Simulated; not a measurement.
Start from BN in the zinc blende structure (space group F-43m, No. 216; a = 3.625 Å).

Perturbation: a hydrostatic pressure of 10 GPa.

Levels (PAW): PBE (420 eV, scalar-relativistic without spin-orbit coupling); r2SCAN (500 eV, without spin-orbit coupling); HSE06 (420 eV, no spin-orbit coupling); PBE+SOC (420 eV, noncollinear with spin-orbit coupling).

One geometry, relaxed with PBE, under each level:

Notes on the quantities. hole mass: degenerate bands, along [100].

The valence-band top lists the three highest levels at Γ (Kramers pairs under SOC), from the VBM.

| level | band gap | lowest conduction level above the VBM at special points | valence-band top at Γ | electron mass | hole mass | pressure |
|---|---|---|---|---|---|---|
| PBE | 4.49 eV | X 4.49 eV; K 6.97 eV; U 6.97 eV; Γ 8.92 eV | 0.00, 0.00, 0.00 eV | 0.90 mₑ along k, 0.30 mₑ across (at X) | – | 10.00 GPa |
| r2SCAN | (withheld) | (withheld) | – | (withheld) | (withheld) | (withheld) |
| HSE06 | 5.81 eV | X 5.81 eV; K 8.43 eV; U 8.43 eV; Γ 10.66 eV | – | – | – | – |
| PBE+SOC | 4.48 eV | X 4.48 eV; K 6.97 eV; U 6.97 eV; Γ 8.90 eV | 0.00, 0.00, -0.02 eV | 0.90 mₑ along k, 0.30 mₑ across (at X) | – | 10.00 GPa |

### Question
Give the withheld r2SCAN results.

### Answer

- r2SCAN, band gap: 5.02 eV
- r2SCAN, lowest conduction level above the VBM at special points: X 5.02 eV; K 7.58 eV; U 7.58 eV; Γ 9.65 eV
- r2SCAN, electron mass: 0.87 mₑ along k, 0.29 mₑ across (at X)
- r2SCAN, hole mass: 0.48, 0.51, 0.51 mₑ (at Γ)
- r2SCAN, pressure: 5.33 GPa

Single points use the geometry relaxed with PBE. Their cutoffs differ, which shifts pressures a little. The hybrid gap comes from the SCF mesh plus the semilocal run's edge points and a few special points and is an upper bound. Differences between runs with and without spin-orbit coupling are approximate. Load acts through the strain it causes; cell and atoms are relaxed under it. Masses are band curvatures over ±0.01 Å⁻¹ around the edge. Along k means along the line from Γ to the band edge. No phonon test of stability was made. No other phases were tried under pressure.
